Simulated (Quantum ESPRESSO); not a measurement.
## Quantum ESPRESSO run on Cs (Im-3m, 1 atom in the cell): self-consistent single point

Method of the run: PBE, PSlibrary ultrasoft (PBE) pseudopotentials (plane waves; Quantum ESPRESSO).

This input was run:

```fortran
&control
   calculation = 'scf'
   prefix = 'run'
   outdir = './tmp/'
   pseudo_dir = './'
   tprnfor = .true.
   tstress = .true.
/
&system
   ibrav = 3
   celldm(1) = 11.9421242446
   nat = 1
   ntyp = 1
   ecutwfc = 40
   ecutrho = 280
   occupations = 'smearing'
   smearing = 'fd'
   degauss = 0.0036749
/
&electrons
   conv_thr = 1.0d-9
   mixing_beta = 0.7
/
ATOMIC_SPECIES
Cs   132.9055  Cs.pbe-spn-rrkjus_psl.1.0.0.UPF
ATOMIC_POSITIONS alat
Cs    0.0000000000    0.0000000000    0.0000000000
K_POINTS automatic
6 6 6  0 0 0
```

Output, abridged:

```
     file Cs.pbe-spn-rrkjus_psl.1.0.0.UPF: wavefunction(s)  5S 6S renormalized
     G-vector sticks info
     --------------------
     sticks:   dense  smooth     PW     G-vecs:    dense   smooth      PW
     Sum        2247    1273    375                67363    28897    4585

     bravais-lattice index     =            3
     lattice parameter (alat)  =      11.9421  a.u.
     unit-cell volume          =     851.5590 (a.u.)^3
     number of atoms/cell      =            1
     number of atomic types    =            1
     number of electrons       =         9.00
     number of Kohn-Sham states=            9
     kinetic-energy cutoff     =      40.0000  Ry
     charge density cutoff     =     280.0000  Ry
     scf convergence threshold =      1.0E-09
     mixing beta               =       0.7000
     number of iterations used =            8  plain     mixing
     Exchange-correlation= PBE
                           (   1   4   3   4   0   0   0)

     crystal axes: (cart. coord. in units of alat)
               a(1) = (   0.500000   0.500000   0.500000 )
               a(2) = (  -0.500000   0.500000   0.500000 )
               a(3) = (  -0.500000  -0.500000   0.500000 )

     reciprocal axes: (cart. coord. in units 2 pi/alat)
               b(1) = (  1.000000  0.000000  1.000000 )
               b(2) = ( -1.000000  1.000000  0.000000 )
               b(3) = (  0.000000 -1.000000  1.000000 )

     ./Cs.pbe-spn-rrkjus_psl.1.0.0.UPF
     Pseudo is Ultrasoft + core correction, Zval =  9.0
     Using radial grid of 1251 points,  9 beta functions with:
     Q(r) pseudized with 0 coefficients

     atomic species   valence    mass     pseudopotential
     Cs                9.00   132.90550     Cs( 1.00)

     48 Sym. Ops., with inversion, found

   Cartesian axes

     site n.     atom                  positions (alat units)
         1        Cs     tau(   1) = (   0.0000000   0.0000000   0.0000000  )

     number of k points=    16  Fermi-Dirac smearing, width (Ry)=  0.0037
                       cart. coord. in units 2pi/alat
        k(    1) = (   0.0000000   0.0000000   0.0000000), wk =   0.0092593
        k(    2) = (   0.0000000  -0.1666667   0.1666667), wk =   0.1111111
        k(    3) = (   0.0000000  -0.3333333   0.3333333), wk =   0.1111111
   [... 13 lines left out ...]

     Dense  grid:    67363 G-vectors     FFT dimensions: (  60,  60,  60)

     Smooth grid:    28897 G-vectors     FFT dimensions: (  45,  45,  45)

     Initial potential from superposition of free atoms

     starting charge       8.9604, renormalised to       9.0000

     Self-consistent Calculation

     iteration #  1     ecut=    40.00 Ry     beta= 0.70
     Davidson diagonalization with overlap
     ethr =  1.00E-02,  avg # of iterations =  9.6

     Threshold (ethr) on eigenvalues was too large:
     Diagonalizing with lowered threshold

     Davidson diagonalization with overlap
     c_bands:  2 eigenvalues not converged
     c_bands:  1 eigenvalues not converged
     c_bands:  2 eigenvalues not converged
     c_bands:  1 eigenvalues not converged
     c_bands:  1 eigenvalues not converged
     c_bands:  2 eigenvalues not converged
     c_bands:  1 eigenvalues not converged
     c_bands:  5 eigenvalues not converged
     ethr =  1.57E-05,  avg # of iterations = 18.0

     total energy              =     -54.08403676 Ry
     estimated scf accuracy    <       0.00136480 Ry

     iteration #  2     ecut=    40.00 Ry     beta= 0.70
     Davidson diagonalization with overlap
     c_bands:  1 eigenvalues not converged
     ethr =  1.52E-05,  avg # of iterations =  5.3

     total energy              =     -54.08431899 Ry
     estimated scf accuracy    <       0.00006139 Ry

     iteration #  3     ecut=    40.00 Ry     beta= 0.70
     Davidson diagonalization with overlap
     c_bands:  1 eigenvalues not converged
     c_bands:  2 eigenvalues not converged
     c_bands:  1 eigenvalues not converged
     ethr =  6.82E-07,  avg # of iterations =  8.7

     total energy              =     -54.08433263 Ry
     estimated scf accuracy    <       0.00000661 Ry

     iteration #  4     ecut=    40.00 Ry     beta= 0.70
     Davidson diagonalization with overlap
     c_bands:  1 eigenvalues not converged
     c_bands:  1 eigenvalues not converged
     ethr =  7.34E-08,  avg # of iterations =  6.1

     total energy              =     -54.08433458 Ry
     estimated scf accuracy    <       0.00000006 Ry

     iteration #  5     ecut=    40.00 Ry     beta= 0.70
     Davidson diagonalization with overlap
     c_bands:  1 eigenvalues not converged
     ethr =  7.16E-10,  avg # of iterations =  7.9

     total energy              =     -54.08433487 Ry
     estimated scf accuracy    <          7.1E-09 Ry

     iteration #  6     ecut=    40.00 Ry     beta= 0.70
     Davidson diagonalization with overlap
     ethr =  7.85E-11,  avg # of iterations =  4.8

     End of self-consistent calculation

          k = 0.0000 0.0000 0.0000 (  3589 PWs)   bands (ev):

   -22.0562  -8.8093  -8.8093  -8.8093   0.2764   4.2956   4.2956   4.2957
     5.0910

          k = 0.0000-0.1667 0.1667 (  3647 PWs)   bands (ev):

   -22.0551  -8.8346  -8.8177  -8.8093   0.5509   3.9564   4.0321   4.5667
     4.8832

   [... 14 blocks of this kind left out ...]

     the Fermi energy is     1.8653 ev

!    total energy              =     -54.08433487 Ry
     estimated scf accuracy    <          1.6E-10 Ry
     smearing contrib. (-TS)   =      -0.00131217 Ry
     internal energy E=F+TS    =     -54.08302270 Ry

     The total energy is F=E-TS. E is the sum of the following terms:
     one-electron contribution =     -18.90335744 Ry
     hartree contribution      =      10.54127737 Ry
     xc contribution           =     -21.03706702 Ry
     ewald contribution        =     -24.68387561 Ry

     convergence has been achieved in   6 iterations

     Forces acting on atoms (cartesian axes, Ry/au):

     atom    1 type  1   force =     0.00000000    0.00000000    0.00000000

     Total force =     0.000000     Total SCF correction =     0.000000

          total   stress  (Ry/bohr**3)                   (kbar)     P=       -1.27
  -0.00000865   0.00000000  -0.00000000           -1.27        0.00       -0.00
   0.00000000  -0.00000865   0.00000000            0.00       -1.27        0.00
  -0.00000000   0.00000000  -0.00000865           -0.00        0.00       -1.27

   JOB DONE.
```

The run converged in 6 iterations.

The starting cell comes from a database of computed structures (which also holds hypothetical and non-ambient phases and stackings), without a prior relaxation at this level. Its lattice was rescaled by a random factor within 2.5 % of one.

Cost on one core of a shared machine: roughly 40 s.
